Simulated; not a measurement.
A structure of TiSe2 on WTe2 (WTe2 trigonal-prismatic (1H), a metastable form; TiSe2 octahedral (1T); facing atoms over hollows or bridges; layers strained to one cell) off equilibrium:

```
CELL_PARAMETERS angstrom
      3.51016     0.00000     0.00000
     -1.75508     3.03989     0.00000
      0.00000     0.00000    27.82000
ATOMIC_POSITIONS crystal
  Te 0.66667 0.33333 0.32351
  W  0.33333 0.66667 0.38857
  Te 0.66667 0.33333 0.45363
  Se 0.33333 0.66667 0.56506
  Ti 0.00000 0.00000 0.62078
  Se 0.66667 0.33333 0.67649
```

Method: PBE+D3(BJ) (plane waves to 420 eV, PAW). No spin–orbit coupling; the runs are not spin-polarised. Its k-point mesh 15×15×1, Fermi–Dirac width 0.05 eV. A dipole correction is on.

What forces act on the atoms (eV/Å, in the order given)?


```json
[
 {"atom": "Te1", "Fx": "0.000", "Fy": "0.000", "Fz": "-0.197"},
 {"atom": "W2", "Fx": "0.000", "Fy": "0.000", "Fz": "0.005"},
 {"atom": "Te3", "Fx": "0.000", "Fy": "0.000", "Fz": "0.250"},
 {"atom": "Se4", "Fx": "0.000", "Fy": "0.000", "Fz": "-0.021"},
 {"atom": "Ti5", "Fx": "0.000", "Fy": "0.000", "Fz": "-0.081"},
 {"atom": "Se6", "Fx": "0.000", "Fy": "0.000", "Fz": "0.043"}
]
```
